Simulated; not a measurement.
Pressure series in tetragonal I4/mmm La3Ni2O7

Consider La$_{3}$Ni$_{2}$O$_{7}$ (space group I4/mmm, No. 139; a = 3.7916 Å, c = 20.0148 Å; non-magnetic; the untilted tetragonal structure, reported at high pressure; at ambient pressure the real bulk compound is orthorhombic, with tilted octahedra).

Cell and atoms are relaxed at each pressure.

Calculations: unnamed code, PBEsol, PAW, cutoff 420 eV, spin-orbit coupling left out.

Notes on the quantities. enthalpy: H = E + PV relative to the base's energy.

```
change                 enthalpy  volume per atom
----------------  -------------  ---------------
base                          –         11.99 Å³
pressure 0.3 GPa  +0.02 eV/atom         11.97 Å³
pressure 0.7 GPa  +0.05 eV/atom         11.94 Å³
pressure 1.5 GPa  +0.11 eV/atom         11.89 Å³
pressure 3 GPa    +0.22 eV/atom         11.80 Å³
pressure 5 GPa    +0.37 eV/atom         11.69 Å³
pressure 7.5 GPa  +0.55 eV/atom         11.55 Å³
```

Load acts through the strain it causes; cell and atoms are relaxed under it. Stability against distortions was not tested. Competing high-pressure phases were not computed. Seeded moments were not kept for the base. No Hubbard U is applied and the magnetic state is the run's own (La3Ni2O7 not spin-polarised; La3Ni2O7 non-magnetic); other magnetic orders, which need larger cells, were not tried and can change the gap. All final runs are without spin polarisation. An odd electron count without spin: La3Ni2O7.
